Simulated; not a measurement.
Take OsSi (space group P2_13, No. 198; a = 4.7428 Å) as the base.

All numbers come from DFT with PBEsol, PAW potentials and a 420 eV plane-wave cutoff, no spin-orbit coupling.

For the base:

| Property | Result |
|---|---|
| Lattice parameter a | 4.743 Å |

One thing is altered: every Os is replaced by Fe; the structure is relaxed again.

Task: Estimate the effect on the lattice parameter a.

Result: The lattice parameter a falls by 0.3394 Å (4.743 Å → 4.403 Å).

Stability against distortions was not tested. Seeded moments were not kept for Os → Fe. All final runs are without spin polarisation.
